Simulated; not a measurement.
A slab with vacuum along the third vector:

```xyz
9
Lattice="4.0507 0.0000 0.0000 0.0000 4.0507 0.0000 0.0000 0.0000 27.5000" Properties=species:S:1:pos:R:3 pbc="T T T"
As     0.0000     2.0254     8.0509
Al     2.0254     2.0254     9.4410
As     2.0254     0.0000    10.9024
Al     0.0000     0.0000    12.3119
As     0.0000     2.0254    13.7500
Al     2.0254     2.0254    15.1881
As     2.0254     0.0000    16.5976
Al     0.0000     0.0000    18.0590
As     0.0000     2.0254    19.4491
```

Slab: 9 atoms, Al4As5, 11.5 Å thick at the start; k 6x6x1, smearing 0.025 eV, dipole-corrected; single point; on the structure that PBE left under its start's symmetry; spin-polarised from one start with parallel moments (other orders not tried), ending with about 0.9 μB a cell, a value that depends on the mesh; orders that need a larger cell were not tried, no spin-orbit, no U. The slab shows no gap on its mesh. The program's check for a lower electronic state was not made.

### Question
Estimate the work function of the top face that r2SCAN, at the PBE geometry and the start's symmetry returns for this input.

### Answer
6.23 eV

### Question
Predict the ionisation potential (bulk valence edge below the top vacuum level) from r2SCAN, at the PBE geometry and the start's symmetry.

### Answer
6.25 eV
